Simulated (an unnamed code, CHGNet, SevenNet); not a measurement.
# Ladder of methods for the elastic constant C11 of AlB2-type TiB₂

Reference value: 660 GPa (measured, temperature not stated, no zero-point or thermal correction; as tabulated in Liu et al. (2023), arXiv:2002.00005).

**Question.** What do CHGNet 0.3.0, SevenNet-0, SevenNet-l3i5, LDA, PBE, PBEsol, r²SCAN give, and how far is each from the reference?

**Answer.** 
```json
[
 {"level (code)": "CHGNet 0.3.0 (CHGNet)", "value (GPa)": "373", "cell (Å³/atom)": "8.56", "difference (%)": "-43"},
 {"level (code)": "SevenNet-0 (SevenNet)", "value (GPa)": "469", "cell (Å³/atom)": "8.59", "difference (%)": "-29"},
 {"level (code)": "SevenNet-l3i5 (SevenNet)", "value (GPa)": "556", "cell (Å³/atom)": "8.58", "difference (%)": "-15.8"},
 {"level (code)": "LDA (unnamed code)", "value (GPa)": "705", "cell (Å³/atom)": "8.17", "difference (%)": "+6.8"},
 {"level (code)": "PBE (unnamed code)", "value (GPa)": "650", "cell (Å³/atom)": "8.56", "difference (%)": "-1.5"},
 {"level (code)": "PBEsol (unnamed code)", "value (GPa)": "677", "cell (Å³/atom)": "8.37", "difference (%)": "+2.6"},
 {"level (code)": "r²SCAN (unnamed code)", "value (GPa)": "678", "cell (Å³/atom)": "8.51", "difference (%)": "+2.7"}
]
```

The reference's temperature isn't stated, so close values are not ranked against it. Off by more than 25 % (a bound picked here): CHGNet 0.3.0 (-43 %), SevenNet-0 (-29 %).

The measured value isn't corrected to a static lattice, so vibrations enter the comparison. A static lattice is as a rule stiffer than a warm one, by over a tenth in soft solids.  Each level is taken at its own relaxed cell. Cutoffs differ between the levels. The unnamed code's density-functional and Hartree–Fock values are scalar-relativistic unless marked +SOC, with PAW data made under PBE.

Machine-learned potentials (CHGNet 0.3.0, SevenNet-0, SevenNet-l3i5) are trained on DFT data, which may include these solids.

Differences are worked out from the printed values.

The unnamed code is a first-principles code.
